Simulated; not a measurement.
Functionals compared on the (0001) surface of wurtzite AlN, Al-terminated, 2x2 Al vacancy (bottom of the slab: 3 H on 4 bottom sites), in the program (plane waves, PAW). The structure was relaxed with PBE; the r2SCAN row is a single point on it. Cutoff 420 eV (500 eV for r2SCAN).

Model: 42-atom slab, 11.7 Å thick at the start with caps and adatoms (thin: gaps and levels are the slab's own), 4x4x1 mesh, Fermi-Dirac 0.025 eV, dipole correction, 8 atoms held, the rest relaxed; start symmetry kept, larger cells not searched; no spin, no spin-orbit, no U. It is one candidate, not shown to be the stable structure of the face. These notes are the PBE run's.

```json
[
 {"functional": "PBE", "gap of the slab on its k-mesh (eV)": "0.95", "highest filled level below the top vacuum level (eV)": "3.57", "rough cost of the single point": "–"},
 {"functional": "r2SCAN", "gap of the slab on its k-mesh (eV)": "1.50", "highest filled level below the top vacuum level (eV)": "3.72", "rough cost of the single point": "about 90 core-seconds (a rough figure)"}
]
```

The program is a quantum-chemistry and plane-wave code.
